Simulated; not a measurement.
## What La vacancy, symmetric start does to LaAlO3

The reference is a 10-atom supercell of LaAlO3 (space group R-3c, No. 167; a = 5.412 Å, c = 13.193 Å (hexagonal axes)) at its relaxed geometry.

One thing is altered: one La atom is removed, atoms relaxed at fixed cell.

Calculations: PBE (plane waves to 420 eV, PAW, without spin-orbit coupling), earlier PAW set. Γ-centred 6×6×6 mesh, Fermi–Dirac width 0.01 eV.

```yaml
pressure: -6.4 GPa (base 0.0 GPa)
energy_gained_by_relaxation: 0.17 eV
mean_distance_from_the_defect_site_to_its_nearest_host_atoms: 270 pm (base 250 pm)
```

Other magnetic orders, which the real material may have, were not ruled out. In so small a cell the defect repeats every few ångströms: this is an ordered compound, not a dilute defect. A case with no gap was solved on a k-mesh chosen for an insulator, which is coarse for it. The defect started on the symmetric site and kept its symmetry, so it may sit on a saddle. The defect cell is spin-polarised and ends with 3.0 μB.

The program is a first-principles code.
